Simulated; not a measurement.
An H-capped wurtzite AlN nanowire along [0001], 12 atoms a period besides the caps, relaxed period 5.161 Å, atoms relaxed at each strain.

| strain | energy (meV a period) | axial force (nN) |
|---|---|---|
| -0.015 | +19.3 | -0.81 |
| +0.015 | +19.5 | +0.80 |

Computed with PBE (plane waves to 420 eV, PAW). Mesh 1×1×6. No spin polarisation. Periodic along z alone, with about 11 Å of vacuum beside it. An idealised model, cut from the bulk lattice. Only distortions within the start's symmetry and period were free. Buckling under compression is shut out by symmetry and the short period. Energies are free energies at a Fermi–Dirac width of 0.02 eV, from the unstrained cell.

Largest distance between nuclei across the axis 6.8 Å.

Q: Work out the axial stiffness dF/dε in two ways, and what it means for a modulus.

A: From the forces: (+0.80 − (-0.81))/0.030 = 53.7 nN. From the energies: (E₊ + E₋)/(ε² c) = 0.0388 eV/(0.015² × 5.161 Å) = 33.41 eV/Å = 53.5 nN. The two agree to within 1 %. A modulus needs an area, which is a convention at this size: a disc as wide as the nuclei (6.8 Å) gives 148 GPa, one 2.5 Å wider 79 GPa.
